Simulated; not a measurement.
(CdS)4/(CdSe)5 zinc blende (111) superlattice on CdSe (CdS and CdSe held in this type, which need not be the stable form)

A (111) superlattice of 4 double layers of CdS and 5 of CdSe (both in the zinc blende type), in-plane lattice that of CdSe; the cell holds Cd9S4Se5 (CdS and CdSe held in this type, which need not be the stable form). Offsets are the edge of CdSe less that of CdS.

Values marked by level come from PBE (plane waves to 420 eV, PAW); r2SCAN (plane waves to 500 eV, PAW); HSE06 (plane waves to 420 eV, PAW); HSE06 with spin-orbit coupling (plane waves to 420 eV, PAW). Geometries and values that name no level are of the first. Values not marked SOC have no spin–orbit coupling; PBE gaps are too small against experiment. Its k-point mesh 6×6×1, Fermi–Dirac width 0.01 eV. HSE06 ran on meshes of its own (6×6×1, 6×6×2); its edges and gaps are taken over the mesh and over extra points off it, mostly where PBE has its edges.

- period: 31.11 Å
- in-plane lattice vector: 4.381 Å
- strain of bulk CdS held on this lattice, in plane and along the normal: +4.55 %, then -3.51 %
- PBE gap of the superlattice over the mesh and listed points off it: 0.52 eV
- HSE06 gap of the superlattice over the mesh and listed points off it: 1.42 eV
- r2SCAN gap of the superlattice over the mesh and listed points off it: 0.97 eV
- HSE06+SOC gap of the superlattice over the mesh and listed points off it: 1.29 eV
- valence offset, CdSe less CdS (PBE): +0.28 eV
- valence offset, CdSe less CdS (HSE06 edges on the PBE line-up): +0.33 eV

```yaml
crystal:
  lattice:
    - [4.38128, 0.00000, 0.00000]
    - [-2.19064, 3.79430, 0.00000]
    - [0.00000, 0.00000, 31.10776]
  atoms:
    - { symbol: Cd, position: [0.00000, 0.00000, 0.99976] }
    - { symbol: S, position: [0.00000, 0.00000, 0.08236] }
    - { symbol: Cd, position: [0.33333, 0.66667, 0.10596] }
    - { symbol: S, position: [0.33333, 0.66667, 0.18861] }
    - { symbol: Cd, position: [0.66667, 0.33333, 0.21216] }
    - { symbol: S, position: [0.66667, 0.33333, 0.29482] }
    - { symbol: Cd, position: [0.00000, 0.00000, 0.31838] }
    - { symbol: S, position: [0.00000, 0.00000, 0.40105] }
    - { symbol: Cd, position: [0.33333, 0.66667, 0.42450] }
    - { symbol: Se, position: [0.33333, 0.66667, 0.51083] }
    - { symbol: Cd, position: [0.66667, 0.33333, 0.53958] }
    - { symbol: Se, position: [0.66667, 0.33333, 0.62582] }
    - { symbol: Cd, position: [0.00000, 0.00000, 0.65463] }
    - { symbol: Se, position: [0.00000, 0.00000, 0.74084] }
    - { symbol: Cd, position: [0.33333, 0.66667, 0.76961] }
    - { symbol: Se, position: [0.33333, 0.66667, 0.85583] }
    - { symbol: Cd, position: [0.66667, 0.33333, 0.88459] }
    - { symbol: Se, position: [0.66667, 0.33333, 0.97083] }
```
